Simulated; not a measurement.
Starting structure for the (100) surface of cubic CsPbBr3 (a phase of room or higher temperature, not the 0 K ground state) in its 1x1 cell (cut with top plane Br + Cs, bottom plane Br + Cs), relaxed from an ideal cut (the real face may reconstruct), outermost plane spacing 3.00 Å in the ideal cut (one of several cuts of this face), with 1 Cs, 1 Br a cell over the bulk's ratio, from a spin-polarised start.

```xyz
12
Lattice="6.0000 0.0000 0.0000 0.0000 6.0000 0.0000 0.0000 0.0000 28.0000" Properties=species:S:1:pos:R:3 pbc="T T T"
Br     3.0000     3.0000     8.0000
Cs     0.0000     0.0000     8.0000
Br     0.0000     3.0000    11.0000
Br     3.0000     0.0000    11.0000
Pb     3.0000     3.0000    11.0000
Br     3.0000     3.0000    14.0000
Cs     0.0000     0.0000    14.0000
Br     0.0000     3.0000    17.0000
Br     3.0000     0.0000    17.0000
Pb     3.0000     3.0000    17.0000
Br     3.0000     3.0000    20.0000
Cs     0.0000     0.0000    20.0000
```

Method: PBE (plane waves to 420 eV, PAW).

Model: 12-atom slab, Br7Cs3Pb2, 12.0 Å thick at the start, 4x4x1 mesh, Fermi-Dirac 0.025 eV, dipole correction, all atoms relaxed; symmetry of the start imposed; spin-polarised from one start with parallel moments (other orders not tried), no spin-orbit, no U.

### Question
Which atoms move most when this structure relaxes, how far, and what energy is gained?

### Answer
the energy falls by 0.30 eV. The run ends with a moment of 0.0 μB a cell. Moves over a fifth of the largest (Å, atoms counted from 1):

| atom | Δx | Δy | Δz |
|---|---|---|---|
| Cs2 | 0.00 | 0.00 | 0.63 |
| Cs12 | 0.00 | 0.00 | -0.63 |

Path of the relaxation:

```csv
step,E − E_final (eV),largest force component (eV/Å)
1,0.303,0.422
2,0.154,0.296
3,0.052,0.179
4,0.005,0.119
5,0.000,0.007
6,0.000,0.007
```
